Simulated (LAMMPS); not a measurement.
Consider Ni (fcc), a cell 117 Å long along the (110) normal (6440 atoms) with 55 % of it melted and the whole then held at 1560 K and zero normal pressure in molecular dynamics.

All values are model results, not measurements: classical MD, pair style eam, the elements' _smf7.eam files (smf7), run in LAMMPS.

Q: Give the interface speed (growth positive), the direction as this potential yields it.

A: interface speed (growth positive): 78 ± 4 m/s; direction: the crystal grows.
